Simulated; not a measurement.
System: interstitial Cd in wurtzite CdSe (charge state +2). All values below come from PBE, PAW (plane waves to 420 eV).

Input file:

Input:
```yaml
crystal:
  lattice:
    - [13.14850117, 0.0, 0.0]
    - [-6.57425058, 11.38693603, 0.0]
    - [0.0, 0.0, 14.30922494]
  atoms:
    - { symbol: Cd, position: [0.2306632, 0.1152654, 0.2444582] }
    - { symbol: Cd, position: [0.22256, 0.1106098, 0.7516222] }
    - { symbol: Cd, position: [0.2236359, 0.4457052, 0.2498282] }
    - { symbol: Cd, position: [0.221928, 0.4445955, 0.7509024] }
    - { symbol: Cd, position: [0.2227864, 0.777633, 0.2496031] }
    - { symbol: Cd, position: [0.2224972, 0.7765316, 0.7506352] }
    - { symbol: Cd, position: [0.5550937, 0.1095281, 0.2510492] }
    - { symbol: Cd, position: [0.5551761, 0.1098113, 0.7505515] }
    - { symbol: Cd, position: [0.5555742, 0.4457425, 0.2505997] }
    - { symbol: Cd, position: [0.5545551, 0.4434082, 0.7505604] }
    - { symbol: Cd, position: [0.5547767, 0.777412, 0.2498034] }
    - { symbol: Cd, position: [0.5542109, 0.7761074, 0.7510855] }
    - { symbol: Cd, position: [0.8846441, 0.1158175, 0.2443857] }
    - { symbol: Cd, position: [0.8887038, 0.1106597, 0.7519179] }
    - { symbol: Cd, position: [0.8922089, 0.4458574, 0.2509859] }
    - { symbol: Cd, position: [0.8889644, 0.444329, 0.7505506] }
    - { symbol: Cd, position: [0.8855061, 0.7695183, 0.2438138] }
    - { symbol: Cd, position: [0.8881279, 0.7764671, 0.7516626] }
    - { symbol: Cd, position: [0.1114167, 0.2229362, -0.0000672] }
    - { symbol: Cd, position: [0.1131942, 0.2276638, 0.5049199] }
    - { symbol: Cd, position: [0.111194, 0.5552711, 0.0001311] }
    - { symbol: Cd, position: [0.1113201, 0.5556377, 0.500913] }
    - { symbol: Cd, position: [0.1116293, 0.8886806, -0.0006841] }
    - { symbol: Cd, position: [0.1129867, 0.88508, 0.5050376] }
    - { symbol: Cd, position: [0.4452591, 0.2226022, -0.0012213] }
    - { symbol: Cd, position: [0.4496292, 0.2249427, 0.5027594] }
    - { symbol: Cd, position: [0.4445637, 0.5557153, -0.0000799] }
    - { symbol: Cd, position: [0.4438534, 0.5554779, 0.500885] }
    - { symbol: Cd, position: [0.4442514, 0.8884541, -0.0001213] }
    - { symbol: Cd, position: [0.4440391, 0.8883705, 0.5013713] }
    - { symbol: Cd, position: [0.7770176, 0.2224215, -0.0018225] }
    - { symbol: Cd, position: [0.7744286, 0.2253362, 0.5030678] }
    - { symbol: Cd, position: [0.7776936, 0.554549, -0.0019869] }
    - { symbol: Cd, position: [0.7743029, 0.5493181, 0.5029052] }
    - { symbol: Cd, position: [0.7770772, 0.888607, -0.0001589] }
    - { symbol: Cd, position: [0.7710086, 0.8851664, 0.5050013] }
    - { symbol: Se, position: [0.2165379, 0.1126309, 0.4361487] }
    - { symbol: Se, position: [0.2223901, 0.1113489, 0.9382471] }
    - { symbol: Se, position: [0.2222022, 0.4445891, 0.4370612] }
    - { symbol: Se, position: [0.2225583, 0.4446951, 0.9376758] }
    - { symbol: Se, position: [0.2225242, 0.7774443, 0.4368484] }
    - { symbol: Se, position: [0.2221139, 0.7772505, 0.9373901] }
    - { symbol: Se, position: [0.554619, 0.1102023, 0.4376728] }
    - { symbol: Se, position: [0.554804, 0.1101645, 0.9370826] }
    - { symbol: Se, position: [0.5549511, 0.444946, 0.4373809] }
    - { symbol: Se, position: [0.5555295, 0.4447364, 0.9371921] }
    - { symbol: Se, position: [0.5542522, 0.777359, 0.4371577] }
    - { symbol: Se, position: [0.5553626, 0.7774783, 0.9377781] }
    - { symbol: Se, position: [0.887648, 0.1101966, 0.4324067] }
    - { symbol: Se, position: [0.888981, 0.1111531, 0.9384909] }
    - { symbol: Se, position: [0.8896607, 0.4447947, 0.4375717] }
    - { symbol: Se, position: [0.8895648, 0.4444427, 0.9367174] }
    - { symbol: Se, position: [0.8882945, 0.7754223, 0.4341126] }
    - { symbol: Se, position: [0.8886287, 0.7777236, 0.9382856] }
    - { symbol: Se, position: [0.1112114, 0.2223912, 0.1880865] }
    - { symbol: Se, position: [0.1107989, 0.2214658, 0.689192] }
    - { symbol: Se, position: [0.1126339, 0.556114, 0.1872636] }
    - { symbol: Se, position: [0.1108248, 0.5549818, 0.6875846] }
    - { symbol: Se, position: [0.1116807, 0.8889944, 0.1871524] }
    - { symbol: Se, position: [0.1107754, 0.8880231, 0.689436] }
    - { symbol: Se, position: [0.4496274, 0.2248358, 0.1860578] }
    - { symbol: Se, position: [0.4441017, 0.221166, 0.6884429] }
    - { symbol: Se, position: [0.4449183, 0.555949, 0.1871942] }
    - { symbol: Se, position: [0.4436199, 0.5542969, 0.6875151] }
    - { symbol: Se, position: [0.4446678, 0.8888418, 0.1871049] }
    - { symbol: Se, position: [0.4444233, 0.8878707, 0.6877672] }
    - { symbol: Se, position: [0.7754652, 0.2252639, 0.1855106] }
    - { symbol: Se, position: [0.7775514, 0.2214781, 0.6887325] }
    - { symbol: Se, position: [0.7760852, 0.5504781, 0.1855696] }
    - { symbol: Se, position: [0.7769616, 0.5547269, 0.6884518] }
    - { symbol: Se, position: [0.7782481, 0.8894166, 0.1877965] }
    - { symbol: Se, position: [0.7774785, 0.8882498, 0.6893367] }
    - { symbol: Cd, position: [-0.0020264, -0.0023179, 0.3567119] }
  symmetry: { detect: false }
basis:
  ecutwfc: 420
  ecutrho_ratio: 4
  xc_grid: 2
kpoints:
  mp_grid: { grid: [1, 1, 1], shift: [0.125, 0.25, 0.25] }
hamiltonian:
  xc: pbe
  dispersion: none
  pseudopotentials: { kind: paw }
total_charge: 2
scf:
  occupations: { method: fermi_dirac, width: 0.01 }
  n_extra_bands: 40
  lower_state_search: "off"
relax:
  f_tol: 0.025
  max_steps: 70
  adjacent_minimum: "off"
  escape_saddle: false
output:
  forces: true
```

Output (shortened: later set-up and iteration lines, positions, band rows, forces cut):

```
Relaxation: its limit of steps is 70 (relax.max_steps)
WARN dft: RAYON_NUM_THREADS=16 ignored (pool sized by the plan → 16); use --threads N
Pseudopotentials: kind: paw
Pseudopotential: Cd, paw, valence charge 20
Pseudopotential: Se, paw, valence charge 16
Functional definition: PBE
Crystal: 73 atoms, lattice volume = 2142.393 Å³
Basis set: ecut = 420 eV, 41801 PW (Γ), exchange–correlation on 180×180×192 points (8 copies of the dense FFT grid, shifted against one another)
Bands: 697, of which v1, the nominal top of the filled ones, is band 657 counted from 1 (656 counted from 0)
Symmetry: 1 space group operations
k-points: 1
Initial density: superposition of atomic densities (neutral atoms scaled as one to the charged cell's electrons …
Initial wavefunctions: pseudopotential atomic-orbital guess
Eigensolver: davidson
Functional: x = pbe(κ = 0.804, μ = 0.2195149727645171), c = pbe(β = 0.06672455060314922)
SCF iter   1: F=—  HF=-502361.793788 eV  |F-HF|=—  |Δ(HF+E_count)|=         —  Δρ=7.33e-3  dr2=1.17e0  ethr=1.77e-3  ⟨swp⟩=6.0  Hψ=2578  notcnv=0
all-band conjugate gradients solve this SCF's bands
preconditioner: auto → Resta (q_TF=auto, 2.515 Å⁻¹)
SCF iter   2: F=—  HF=-502361.435804 eV  |F-HF|=—  |Δ(HF+E_count)|=   3.58e-1  Δρ=2.23e-3  dr2=1.52e-1  ethr=8.87e-5  ⟨swp⟩=2.0  Hψ=1173  notcnv=0  defer=36
SCF iter   3: F=—  HF=-502361.389618 eV  |F-HF|=—  |Δ(HF+E_count)|=   4.62e-2  Δρ=9.44e-4  dr2=2.60e-2  ethr=1.16e-5  ⟨swp⟩=3.0  Hψ=998  notcnv=0  defer=36
SCF iter   4: F=—  HF=-502361.381832 eV  |F-HF|=—  |Δ(HF+E_count)|=   7.79e-3  Δρ=1.55e-4  dr2=8.46e-4  ethr=1.97e-6  ⟨swp⟩=3.0  Hψ=995  notcnv=0  defer=36
SCF iter   5: F=—  HF=-502361.384064 eV  |F-HF|=—  |Δ(HF+E_count)|=   2.23e-3  Δρ=5.43e-5  dr2=1.25e-4  ethr=6.44e-8  ⟨swp⟩=2.0  Hψ=1206  notcnv=0  defer=36
SCF iter   6: F=—  HF=-502361.384048 eV  |F-HF|=—  |Δ(HF+E_count)|=   1.62e-5  Δρ=2.77e-5  dr2=3.35e-5  ethr=9.48e-9  ⟨swp⟩=2.0  Hψ=1170  notcnv=0  defer=36
SCF iter   7: F=-502361.384094 eV  HF=-502361.384088 eV  |F-HF|=5.82e-6  |Δ(HF+E_count)|=   3.97e-5  Δρ=8.52e-6  dr2=3.13e-6  ethr=1.19e-9  ⟨swp⟩=3.0  Hψ=1867  notcnv=0
SCF 1 converged in 7 iterations: F = -502361.384094 eV  dr2 = 3.13e-6
relax step   1: F+E_penalty+E_count = -502361.38409370 eV  Δ(F+E_penalty+E_count) = +0.000e0 eV  Δτ_max = 0.0000 Å  (7 SCF iters, dr2 threshold 1.56e-5 eV, accepted)
density extrapolation: transplant  |δρ|_rms = 3.131e-2 e/Å³  SAD shift = 3.664e-1 e/Å³
SCF 2 converged in 7 iterations: F = -502361.511303 eV  dr2 = 7.19e-6
relax step   2: F+E_penalty+E_count = -502361.51130324 eV  Δ(F+E_penalty+E_count) = -1.272e-1 eV  Δτ_max = 0.1569 Å  (7 SCF iters, dr2 threshold 1.20e-5 eV, accepted)
density extrapolation: transplant  |δρ|_rms = 3.134e-2 e/Å³  SAD shift = 1.386e-1 e/Å³
SCF 3 converged in 7 iterations: F = -502361.595253 eV  dr2 = 1.11e-6
relax step   3: F+E_penalty+E_count = -502361.59525295 eV  Δ(F+E_penalty+E_count) = -8.395e-2 eV  Δτ_max = 0.0744 Å  (7 SCF iters, dr2 threshold 3.69e-6 eV, accepted)
density extrapolation: transplant  |δρ|_rms = 3.134e-2 e/Å³  SAD shift = 6.410e-2 e/Å³
SCF 4 converged in 8 iterations: F = -502361.600140 eV  dr2 = 1.21e-8
relax step   4: F+E_penalty+E_count = -502361.60014021 eV  Δ(F+E_penalty+E_count) = -4.887e-3 eV  Δτ_max = 0.0675 Å  (8 SCF iters, accepted)
density extrapolation: transplant  |δρ|_rms = 3.133e-2 e/Å³  SAD shift = 3.058e-2 e/Å³
SCF 5 converged in 7 iterations: F = -502361.601707 eV  dr2 = 2.33e-8
relax step   5: F+E_penalty+E_count = -502361.60170698 eV  Δ(F+E_penalty+E_count) = -1.567e-3 eV  Δτ_max = 0.0165 Å  (7 SCF iters, accepted)
SCF converged after 7 iterations
Free energy (F): -502361.601707 eV
Harris-Foulkes:  -502361.601707 eV  (|F-HF|=1.24e-8)
Internal energy: -502361.601707 eV  (E = F + TS)
E sigma→0 (E₀):  -502361.601707 eV
Fermi energy:    7.460877 eV
--- Per-component energies (eV) ---
  E_band       = -33215.231326
  E_kinetic    = 22906.324034
  E_local      = -237857.549410  (includes V_loc(G=0)·N_el)
  E_nonlocal   = -20202.785119
  E_hartree    = 112877.416383
  E_xc         = -10259.128790
  E_vxc        = -11691.928195  (∫ρ·V_xc dr)
  E_paw        = -219901.065603  (= ΣΔE_a)
  E_vpaw       = -12124.111775  (= ΣTr[D̂ρ^β])
  E_aug_tail   = -0.021577  (compensation charges beyond the density's cutoff)
  E_ewald      = -149924.791624
  E_smearing   = -0.000000  (= −TS)
  E_closure    = 0.000000  (closes the sum)
  E_deformation_potential = 25.070277  (in the stress; not in F)
  Σ components = -502361.601707   (vs F -502361.601707, Δ=0.00e0)
  [band-id]    e_kinetic+e_local+e_nonlocal+2·e_hartree+e_vxc+e_vpaw+e_augmentation_tail = -33215.239277   (vs E_band -33215.231326, Δ=-7.95e-3)
--- Band table ---
  band table: none
--- Relaxed structure (5 steps of the walk, 5 accepted, 0 SCFs on fresh bases) ---
```
